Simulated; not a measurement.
Step by step: energy change from cell B to cell A (1 Mg replaced by Ca, in a slab cell with eight atoms a plane)

Consider the energy change from cell B to cell A (1 Mg replaced by Ca, in a slab cell with eight atoms a plane). Reaction: cell B + Ca (fcc) → cell A + Mg (hcp). Negative: the products are lower in energy.

A: a slab of MgO (rock salt, Fm-3m) cut along (100), 48 atoms, oblique cell of 6.02 × 8.51 Å (36.2 Å²), symmetry P4mm within 0.02 Å, 11.0 Å thick under 16 Å of vacuum, in-plane vectors held at the crystal's; planes from bottom to top: Mg4O4 × 5 | CaMg3O4, its two faces unlike (dipole correction applied); added, foreign or displaced atoms, above the top plane: Ca bound to 5 O at 2.23–2.49 Å; spin state with PBE: run without spin.

B: a slab of MgO (rock salt, Fm-3m) cut along (100), 48 atoms, oblique cell of 6.02 × 8.51 Å (36.2 Å²), symmetry P4/nmm within 0.02 Å, 10.7 Å thick under 16 Å of vacuum, in-plane vectors held at the crystal's; planes from bottom to top: Mg4O4 × 6; all atoms within 0.5 Å of the crystal's sites, so no reconstruction; spin state with PBE: run without spin.

Setting: static, neutral cells (PAW) whose structures rest at the PBE level. The program runs with its PAW set soft_1. Other levels take these structures. The lattices are those relaxed with PBE, so at other levels the solids can be strained, which adds to the spread. Larger cells are relaxed from a start prepared with the learned potential CHGNet, on a coarser mesh till forces fall under 0.03 eV/Å, which some starts already meet. A dispersion term (D3(BJ), or D4 for r2SCAN) was computed beside these levels and is taken off wherever the name lacks it. Space groups of crystals are read within 0.01 Å. Cell A has symmetry P4mm within 0.02 Å and got no random move, so less symmetric positions, which may lie lower, weren't tried.

Total energies of the cells in eV, at zero smearing width. They compare only within one column; the weights balance every element.

| cell | atoms | weight | PBE | PBE+D3(BJ) |
|---|---|---|---|---|
| A: MgO(100) slab with Ca | 48 | +1 | -59748.87457 | -59760.32249 |
| B: MgO(100) slab | 48 | −1 | -59855.35509 | -59866.72343 |
| Mg (hcp) | 2 | +1/2 | -3847.60560 | -3848.17241 |
| Ca (fcc) | 1 | −1 | -1816.86287 | -1817.09269 |

PBE: (-59748.87457) − (-59855.35509) + 1/2 × (-3847.60560) − (-1816.86287) = -0.459 eV.

PBE+D3(BJ): (-59760.32249) − (-59866.72343) + 1/2 × (-3848.17241) − (-1817.09269) = -0.593 eV.

What follows from the PBE value: Per mole of the reaction as written, -0.459 eV × 96.485 = -44.3 kJ.
